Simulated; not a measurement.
## Effect of Ga → In on GaSe

The reference is GaSe in the beta-GaS type structure (space group P6_3/mmc, No. 194; a = 3.754 Å, c = 16.118 Å; layered, stacked along the Cartesian z axis).

Modification: every Ga is replaced by In, then cell and atoms are relaxed.

Computed with plane-wave PAW DFT at the r2SCAN+rVV10 level (unnamed code 500 eV), no spin-orbit coupling. k-mesh 10×10×2 (Γ-centred); smearing 0.05 eV (Fermi–Dirac).

| quantity | base | changed | shift |
|---|---|---|---|
| volume per atom | 24.58 Å³ | 29.57 Å³ | +4.99 Å³ |
| lattice parameter a | 3.754 Å | 4.017 Å | +0.263 Å |
| c/a ratio | 4.294 | 4.216 | -0.078 |
| space group | P6_3/mmc (No. 194) | P6_3/mmc (No. 194) | – |
| shortest interatomic distance | 2.431 Å | 2.643 Å | +0.212 Å |
| band gap | 1.47 eV | 0.85 eV | -0.612 eV |
| gap character | direct at Γ | direct at Γ | – |
| width of the top valence band | 2.33 eV | 1.76 eV | -0.57 eV |
| electron mass | 0.15 mₑ along c, 0.14 mₑ across (at Γ) | 0.085 mₑ along c, 0.14 mₑ across (at Γ) | – |
| hole mass | 0.12 mₑ along c, 1.8 mₑ across (at Γ) | 0.080 mₑ along c, 1.9 mₑ across (at Γ) | – |
| valence-band top at Γ (three highest levels, from the VBM) | 0.00, -1.26, -1.26 eV | 0.00, -1.16, -1.16 eV | – |

Final structure:

```yaml
crystal:
  lattice:
    - [4.01650, 0.00000, 0.00000]
    - [-2.00825, 3.47839, 0.00000]
    - [0.00000, 0.00000, 16.93397]
  atoms:
    - { symbol: In, position: [0.33333, 0.66667, 0.16775] }
    - { symbol: In, position: [0.66667, 0.33333, 0.66775] }
    - { symbol: In, position: [0.66667, 0.33333, 0.83225] }
    - { symbol: In, position: [0.33333, 0.66667, 0.33225] }
    - { symbol: Se, position: [0.33333, 0.66667, 0.59282] }
    - { symbol: Se, position: [0.66667, 0.33333, 0.09282] }
    - { symbol: Se, position: [0.66667, 0.33333, 0.40718] }
    - { symbol: Se, position: [0.33333, 0.66667, 0.90718] }
```

Cost of the whole job for the changed cell (relaxation, final SCF and bands): about 13 core-minutes (a rough figure).

Effective masses come from finite differences of ±0.01 Å⁻¹. Stability against distortions was not tested.
